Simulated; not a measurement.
Consider PbTiO3 (space group P4mm, No. 99; a = 3.842 Å, c = 4.487 Å).

Level of theory: r2SCAN, no spin-orbit coupling.

Base values:

| Property | Value |
|---|---|
| Pressure | -0.1 kbar |

One thing is altered: every lattice vector is shortened by 0.83 %; the atoms relax in the strained cell.

### Question
What happens to the pressure?

### Answer
The pressure (mean of the normal stresses, compression positive) goes up by 28.3 kbar to 28.2 kbar.

### Question
What does the calculation give for the energy relative to the base after the change?

### Answer
The energy rises by 2.8 meV/atom.

No phonon test of stability was made. All final runs are without spin polarisation.
